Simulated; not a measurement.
## How far to go with the k-point mesh at a smearing width of 0.3 eV: ZrC (I4mm, 2 atoms in the cell)

```
CELL_PARAMETERS angstrom
      0.00000     2.35705     2.35705
      2.35705     0.00000     2.35705
      2.35705     2.35705     0.00000
ATOMIC_POSITIONS crystal
  Zr 0.01061 0.01061 0.98939
  C  0.50000 0.50000 0.50000
```

Level of theory: PBE (plane waves, PAW).

Base settings: basis.ecutwfc = 420 eV; kpoints.mp_grid.grid = 12 12 12; hamiltonian.xc = pbe; hamiltonian.pseudopotentials = {kind: paw} (the program's default PAW files); scf.occupations.method = fermi_dirac; scf.occupations.width = 0.1 eV.

In this ladder: scf.occupations.width = 0.3 eV.

Only quantities that move along the ladder and can be compared are tabulated.

The count of work is k-points × plane waves × bands × iterations; it is no time. 

The starting cell has typed, rounded lattice constants, without a prior relaxation at this level. Its lattice was rescaled by up to half a per cent. One atom was moved a little off its site on purpose. The program's pressure includes its estimate of the finite-basis (Pulay) stress.

Steps (kpoints.mp_grid.grid): 4 4 4; 5 5 5; 6 6 6; 7 7 7; 9 9 9; 11 11 11; 13 13 13; 16 16 16; 19 19 19; 23 23 23; 28 28 28.

Problem. What is the coarsest kpoints.mp_grid.grid that holds the pressure within 0.1 GPa of the last step, with all finer ones?

Solution. 6 6 6, at 0.018 of the last step's count of work; the step before is off by 0.14 GPa.

Problem. What is the coarsest kpoints.mp_grid.grid that holds the free energy within 1 meV/atom of the last step, with all finer ones?

Solution. 9 9 9, at 0.046 of the last step's count of work; the step before is off by 1.2 meV/atom.

| kpoints.mp_grid.grid | free energy less the last step's (meV/atom) | pressure (GPa) | count of work / last |
|---|---|---|---|
| 4 4 4 | 10.83 | -0.42 | 0.0093 |
| 5 5 5 | 7.10 | -0.16 | 0.011 |
| 6 6 6 | 2.42 | -0.24 | 0.018 |
| 7 7 7 | 1.25 | -0.26 | 0.024 |
| 9 9 9 | 0.28 | -0.29 | 0.046 |
| 11 11 11 | 0.05 | -0.29 | 0.077 |
| 13 13 13 | 0.00 | -0.30 | 0.12 |
| 16 16 16 | 0.00 | -0.30 | 0.21 |
| 19 19 19 | 0.00 | -0.30 | 0.34 |
| 23 23 23 | 0.00 | -0.30 | 0.57 |
| 28 28 28 | 0.00 | -0.30 | 1.0 |

Keys are those of the program.
